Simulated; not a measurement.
# One structure in several materials: (110) film, 5 layers, bare

Level of theory: PBE (plane waves to 420 eV, PAW).

Model cells with vacuum, each cut from its own PBE crystal and relaxed in the symmetry of the start; in-plane lattice held, smallest surface cell. Spin was allowed only where a name says so.

No spin-orbit coupling.

```csv
material,work function (eV)
Mo (bcc),4.50
W (bcc),4.77
Nb (bcc),4.51
Ba (bcc),…
Na (bcc),…
K (bcc),2.36
Ta (bcc),4.75
V (bcc),4.75
Li (bcc),3.25
```

### Question
Some entries are withheld; supply them.

### Answer

- Ba (bcc), work function (eV): 2.39
- Na (bcc), work function (eV): 2.85
